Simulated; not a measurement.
Time series of an NVE run of Al3Sc (Cu3Au type, fully ordered), cell Sc8Al24, with the crystal as the starting point [in the run: it stayed crystalline; density 2.91 g/cm³, volume +4 % from the start crystal's]. The numbers are results of PBE (plane waves, PAW), not measurements. Free energies are counted from the first row's. On the run's last frame a denser k-mesh moved the forces by 0.041 eV/Å rms, the static pressure by -0.03 GPa and the free energy by 8 meV/atom, which is about how far such values are converged.

```json
[
 {"t (fs)": "0.0", "F − F0 (eV)": "0.000", "E_kin (eV)": "2.603", "P (GPa)": "0.27"},
 {"t (fs)": "88.0", "F − F0 (eV)": "-0.158", "E_kin (eV)": "2.761", "P (GPa)": "0.15"},
 {"t (fs)": "176.0", "F − F0 (eV)": "-0.221", "E_kin (eV)": "2.823", "P (GPa)": "0.03"},
 {"t (fs)": "264.0", "F − F0 (eV)": "-0.103", "E_kin (eV)": "2.706", "P (GPa)": "0.19"},
 {"t (fs)": "352.0", "F − F0 (eV)": "-0.557", "E_kin (eV)": "3.160", "P (GPa)": "-0.08"},
 {"t (fs)": "440.0", "F − F0 (eV)": "-1.107", "E_kin (eV)": "3.708", "P (GPa)": "-0.32"},
 {"t (fs)": "528.0", "F − F0 (eV)": "-0.339", "E_kin (eV)": "2.942", "P (GPa)": "0.07"},
 {"t (fs)": "616.0", "F − F0 (eV)": "-0.575", "E_kin (eV)": "3.177", "P (GPa)": "-0.11"},
 {"t (fs)": "704.0", "F − F0 (eV)": "0.021", "E_kin (eV)": "2.582", "P (GPa)": "0.28"},
 {"t (fs)": "792.0", "F − F0 (eV)": "-0.189", "E_kin (eV)": "2.792", "P (GPa)": "0.12"},
 {"t (fs)": "880.0", "F − F0 (eV)": "-0.188", "E_kin (eV)": "2.791", "P (GPa)": "0.13"},
 {"t (fs)": "968.0", "F − F0 (eV)": "-0.798", "E_kin (eV)": "3.400", "P (GPa)": "-0.23"},
 {"t (fs)": "1056.0", "F − F0 (eV)": "-0.410", "E_kin (eV)": "3.013", "P (GPa)": "-0.03"},
 {"t (fs)": "1144.0", "F − F0 (eV)": "-0.739", "E_kin (eV)": "3.341", "P (GPa)": "-0.25"},
 {"t (fs)": "1232.0", "F − F0 (eV)": "-0.317", "E_kin (eV)": "2.920", "P (GPa)": "0.04"},
 {"t (fs)": "1320.0", "F − F0 (eV)": "-0.328", "E_kin (eV)": "2.930", "P (GPa)": "0.02"},
 {"t (fs)": "1408.0", "F − F0 (eV)": "-0.281", "E_kin (eV)": "2.883", "P (GPa)": "0.07"},
 {"t (fs)": "1496.0", "F − F0 (eV)": "-0.088", "E_kin (eV)": "2.691", "P (GPa)": "0.18"},
 {"t (fs)": "1584.0", "F − F0 (eV)": "-0.272", "E_kin (eV)": "2.875", "P (GPa)": "0.10"},
 {"t (fs)": "1672.0", "F − F0 (eV)": "-0.521", "E_kin (eV)": "3.123", "P (GPa)": "-0.08"},
 {"t (fs)": "1760.0", "F − F0 (eV)": "-0.970", "E_kin (eV)": "3.572", "P (GPa)": "-0.32"},
 {"t (fs)": "1848.0", "F − F0 (eV)": "-1.260", "E_kin (eV)": "3.861", "P (GPa)": "-0.36"},
 {"t (fs)": "1936.0", "F − F0 (eV)": "-0.670", "E_kin (eV)": "3.272", "P (GPa)": "-0.09"},
 {"t (fs)": "2024.0", "F − F0 (eV)": "-0.595", "E_kin (eV)": "3.196", "P (GPa)": "-0.10"},
 {"t (fs)": "2112.0", "F − F0 (eV)": "0.245", "E_kin (eV)": "2.357", "P (GPa)": "0.29"},
 {"t (fs)": "2200.0", "F − F0 (eV)": "0.203", "E_kin (eV)": "2.400", "P (GPa)": "0.25"},
 {"t (fs)": "2288.0", "F − F0 (eV)": "0.247", "E_kin (eV)": "2.357", "P (GPa)": "0.23"},
 {"t (fs)": "2376.0", "F − F0 (eV)": "-0.503", "E_kin (eV)": "3.105", "P (GPa)": "-0.08"},
 {"t (fs)": "2464.0", "F − F0 (eV)": "-0.400", "E_kin (eV)": "3.002", "P (GPa)": "-0.02"},
 {"t (fs)": "2552.0", "F − F0 (eV)": "-0.690", "E_kin (eV)": "3.291", "P (GPa)": "-0.11"},
 {"t (fs)": "2640.0", "F − F0 (eV)": "-0.984", "E_kin (eV)": "3.585", "P (GPa)": "-0.25"},
 {"t (fs)": "2728.0", "F − F0 (eV)": "-0.700", "E_kin (eV)": "3.302", "P (GPa)": "-0.01"},
 {"t (fs)": "2816.0", "F − F0 (eV)": "-1.011", "E_kin (eV)": "3.612", "P (GPa)": "-0.31"},
 {"t (fs)": "2904.0", "F − F0 (eV)": "-0.172", "E_kin (eV)": "2.774", "P (GPa)": "0.15"},
 {"t (fs)": "2992.0", "F − F0 (eV)": "-0.527", "E_kin (eV)": "3.128", "P (GPa)": "-0.09"},
 {"t (fs)": "3080.0", "F − F0 (eV)": "0.071", "E_kin (eV)": "2.532", "P (GPa)": "0.17"},
 {"t (fs)": "3168.0", "F − F0 (eV)": "-0.458", "E_kin (eV)": "3.060", "P (GPa)": "-0.07"},
 {"t (fs)": "3256.0", "F − F0 (eV)": "-0.544", "E_kin (eV)": "3.146", "P (GPa)": "-0.09"},
 {"t (fs)": "3344.0", "F − F0 (eV)": "-0.551", "E_kin (eV)": "3.152", "P (GPa)": "-0.09"},
 {"t (fs)": "3432.0", "F − F0 (eV)": "-0.100", "E_kin (eV)": "2.702", "P (GPa)": "0.23"},
 {"t (fs)": "3520.0", "F − F0 (eV)": "-0.497", "E_kin (eV)": "3.098", "P (GPa)": "0.01"},
 {"t (fs)": "3608.0", "F − F0 (eV)": "-0.533", "E_kin (eV)": "3.134", "P (GPa)": "0.00"},
 {"t (fs)": "3696.0", "F − F0 (eV)": "-0.921", "E_kin (eV)": "3.522", "P (GPa)": "-0.25"},
 {"t (fs)": "3784.0", "F − F0 (eV)": "-0.992", "E_kin (eV)": "3.593", "P (GPa)": "-0.33"},
 {"t (fs)": "3872.0", "F − F0 (eV)": "-0.491", "E_kin (eV)": "3.093", "P (GPa)": "-0.06"},
 {"t (fs)": "3960.0", "F − F0 (eV)": "-0.666", "E_kin (eV)": "3.267", "P (GPa)": "-0.14"},
 {"t (fs)": "4048.0", "F − F0 (eV)": "-0.279", "E_kin (eV)": "2.880", "P (GPa)": "0.09"},
 {"t (fs)": "4136.0", "F − F0 (eV)": "-0.055", "E_kin (eV)": "2.657", "P (GPa)": "0.23"},
 {"t (fs)": "4224.0", "F − F0 (eV)": "-0.822", "E_kin (eV)": "3.423", "P (GPa)": "-0.25"},
 {"t (fs)": "4312.0", "F − F0 (eV)": "-1.370", "E_kin (eV)": "3.970", "P (GPa)": "-0.56"},
 {"t (fs)": "4400.0", "F − F0 (eV)": "-0.990", "E_kin (eV)": "3.591", "P (GPa)": "-0.26"},
 {"t (fs)": "4488.0", "F − F0 (eV)": "-0.327", "E_kin (eV)": "2.929", "P (GPa)": "0.04"},
 {"t (fs)": "4576.0", "F − F0 (eV)": "-0.316", "E_kin (eV)": "2.918", "P (GPa)": "0.12"},
 {"t (fs)": "4664.0", "F − F0 (eV)": "-0.650", "E_kin (eV)": "3.251", "P (GPa)": "-0.09"}
]
```

Estimate the mean temperature and pressure of the run and judge its energy conservation.

With 3N − 3 = 93 degrees of freedom, T = 2⟨E_kin⟩/((3N − 3)k_B) = 772 ± 1 K over all steps; mean pressure -0.04 ± 0.01 GPa; F + E_kin drifts by 0.00 meV/atom per ps, negligible against the kinetic energy of 100 meV/atom.
